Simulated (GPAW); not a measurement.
GPAW 25.7.0, DFT, PBE, real-space grid, PAW datasets of gpaw-data 1.0.1: Li2Se, atoms displaced (from the phase in space group 225, mp-2286), 3 atoms. Basis and mesh were picked for this test and aren't claimed converged.

```
Quantity                                                               Value
-------------------------------------------  -------------------------------
cell                                         4.21, 4.21, 4.21 Å; 60, 60, 60°
distance to the nearest atom                                  2.54 to 2.56 Å
task                                                                     scf
mode.name                                                                 fd
h                                                                      0.2 Å
xc                                                                       PBE
k mesh                                                                 4×4×4
kpts.gamma                                                              true
occupations.name                                                 fermi-dirac
occupations.width                                                    0.02 eV
convergence.density (electrons an electron)                            1e-05
maxiter                                                                  150
parallel.kpt                                                               2
parallel.band                                                              1
parallel.domain                                                            1
parallel.sl_auto                                                       false
parallel.augment_grids                                                  true
mixer.backend                                                pulay (default)
mixer.method                                              separate (default)
mixer.beta                                                    0.05 (default)
mixer.nmaxold                                                    5 (default)
mixer.weight                                                    50 (default)
convergence.eigenstates (eV² an electron)                    4e-08 (default)
convergence.energy (eV an electron)                         0.0005 (default)
k-points after symmetry (base settings)                                   36
bands (base settings)                                                      9
electrons (base settings)                                                  8
coarse grid (base settings)                                         16*16*16
symmetry operations (base settings)                                        1
```

One run each.

All on 2 ranks. Base settings, kept where nothing else is said: eigensolver.name = dav (default), eigensolver.niter = 2 (default) (basis, eigensolver.blocksize not set). The settings tried:
- eigensolver.niter = 1
- eigensolver.name = rmm-diis, eigensolver.niter = 3 (default), eigensolver.blocksize = 32
- eigensolver.name = rmm-diis, eigensolver.niter = 3 (default)
- eigensolver.niter = 4
- eigensolver.name = rmm-diis, eigensolver.niter = 5
- the base settings
- basis = sz(dzp)
- eigensolver.name = rmm-diis, eigensolver.niter = 3 (default), eigensolver.blocksize = 1
- eigensolver.name = cg, eigensolver.niter = 4
- basis = dzp

**Question.** Predict which of these converge in the fewest SCF iterations.

**Answer.** Fewest SCF iterations: eigensolver.niter = 4 (15). Most among those that reach the base run's result: eigensolver.niter = 1 (34). All converged.

```csv
setting,SCF iterations,end
eigensolver.niter = 4,15,converged
"eigensolver.name = cg, eigensolver.niter = 4",20,converged
"eigensolver.name = rmm-diis, eigensolver.niter = 5",20,converged
the base settings,21,converged
basis = dzp,21,converged
"eigensolver.name = rmm-diis, eigensolver.niter = 3 (default), eigensolver.blocksize = 32",21,converged
"eigensolver.name = rmm-diis, eigensolver.niter = 3 (default)",21,converged
"eigensolver.name = rmm-diis, eigensolver.niter = 3 (default), eigensolver.blocksize = 1",21,converged
basis = sz(dzp),22,converged
eigensolver.niter = 1,34,converged
```

An iteration's cost differs between solvers, so these counts don't give the time.
